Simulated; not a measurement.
## Ta: transverse stress against strain

Ta (bcc, Im-3m, 18.305 Å³/atom at rest, cube axes along x, y and z) under a strain ε along a cube axis (axis z), the other axes held. PBE in a plane-wave DFT program (PAW, default set), 420 eV, 28×28×28 Γ-centred mesh, Fermi-Dirac smearing 0.10 eV; ions are relaxed within the symmetry of each cell. Stress is positive for a compressed cell.

Here s stands for strain and y for stress xx.

```
strain (%)  stress xx (GPa)
----------  ---------------
-3.00                     ?
-1.50                  2.50
-1.00                  1.64
-0.50                  0.81
0.00                   0.00
0.50                  -0.79
1.00                  -1.56
1.50                  -2.31
```

The 7 complete rows are fitted with a straight line, y against s. Means: s 0, y 0.041. About the means, the sum of products is -11.215 and the sum of squares of s is 7.0000; the slope is their ratio. Least squares gives y = 0.041 - 1.6021·s. Residuals (row less fit): 0.056, -0.003, -0.032, -0.041, -0.030, 0.001, 0.052; standard error 0.043 (degrees of freedom: 5). The slope gives the elastic constant C12 = 160 ± 1.6 GPa.

Problem. Estimate the missing y (s = -3.00); what did the run itself give?

Solution. y = 0.041 - 1.6021 × (-3.0) = 4.847 GPa. The calculation gives 5.21 GPa, 0.363 GPa above the prediction (4.8 % of the range of y in the table). The row lies outside the fitted rows, so this is an extrapolation. From the scatter of the fitted rows alone, a prediction at this place has a standard error of 0.068 GPa, so the miss is 5.3 times that.

One order more, fitted to all 13 runs of the series, follows each within 0.01, so the miss is the next term of a smooth law. In a metal these values are sensitive to mesh and smearing; energies are taken to zero smearing, stresses follow the free energy. Rows are the converged runs of the series near zero and its far end; series whose fitted rows scatter by over a few per cent of the range, as at a crossing or softening among them, aren't shown in this form. Most that stay on the fit to the last digits aren't either.
